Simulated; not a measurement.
**Phonon-limited transport in Mo (Im-3m)**

Consider the following.

```yaml
crystal:
  lattice:
    - [-1.57301, 1.57301, 1.57301]
    - [1.57301, -1.57301, 1.57301]
    - [1.57301, 1.57301, -1.57301]
  atoms:
    - { symbol: Mo, position: [0.00000, 0.00000, 0.00000] }
```

Level of theory: PBEsol, DFPT electron-phonon coupling, linearised Boltzmann equation (plane waves, PAW, scalar-relativistic). Condition of this run: hydrostatic pressure -4 GPa (the target of the relaxation). How the cell was made: relaxed with this functional, without spin-orbit coupling, then loaded as said.

```json
{
 "resistivity at 300 K": "5.7 μΩ·cm",
 "resistivity at 77 K": "0.52 μΩ·cm",
 "electron mean free path at 300 K (weighted by the current that each state carries)": "12.2 nm",
 "resistivity times mean free path for one path shared by all states (from the Fermi surface's area)": "6.0 ×10⁻¹⁶ Ω·m²",
 "electron-phonon coupling λ": "0.44",
 "transport coupling λ_tr": "0.41",
 "logarithmic_mean_phonon_energy": "22 meV",
 "density of states at the Fermi level": "0.29 states/(eV·spin·cell)",
 "drude_plasma_energy": "8.7 eV",
 "Hall coefficient at 300 K": "17.8 ×10⁻¹¹ m³/C"
}
```

A metal at this level (no band gap). Only scattering by harmonic phonons is included (no impurities, grain boundaries, electron-electron scattering or thermal expansion). Spin-orbit coupling is left out. The self-energy correction of the phonons between q points moved λ by less than 8 %. The squared frequency of the phonon mode least converged on the k mesh is uncertain by just under 44 %. The run warned that the eigensolver left some states short of its tolerance. Halving the electron mesh (36x36x36) moves the resistivity by up to 1 % at 300 K, the mean free path by up to 2 %, the coupling by up to 2 %. Smearing 0.20 eV; phonons on a 6x6x6 q mesh, which this run doesn't test and which matters most at low temperature.
